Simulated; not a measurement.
**F on the 1x1 (110) surface of bcc Mo, one in a 1x1 cell, started at the site 'bridge Mo-Mo (span 2.7 Å)'**

Method: PBE (plane waves to 420 eV, PAW).

Set-up: 5 atoms, 6.5 Å thick at the start under the adsorbate (thin: gaps and levels are the slab's own); mesh 12x12x1; 0.1 eV smearing; dipole correction on; 2 atoms held, the rest relaxed; symmetry of the start imposed; no spin, no spin-orbit, no U, no dispersion correction. At the end it is bonded to 2 Mo. In PBE it is, or lies within 0.03 eV of, the lowest of the starts that converged.

```json
{
 "adsorption energy against ½ F2(g)": "-361 kJ/mol",
 "work_function_of_the_top_face": "6.44 eV",
 "change_of_the_work_function": "1.85 eV",
 "change_of_the_step_from_the_bottom_to_the_top_vacuum_level_against_the_clean_slab": "1.93 eV",
 "energy_released_by_relaxation": "0.073 eV",
 "height of the binding atom over the mean of the host atoms within 0.3 Å of the top one": "158.5 pm",
 "distances from the binding atom to the nearest three of the cell's 4 Mo, each counted once at its closest periodic image (so the two bonded Mo are one entry)": "Mo at 2.09 Å, Mo at 4.00 Å, Mo at 6.16 Å",
 "largest_move_of_a_host_atom": "0.03 Å",
 "cost": "around 70 core-seconds (rough)"
}
```

A negative adsorption energy means that the adsorbate is more stable on the surface than in its reference.
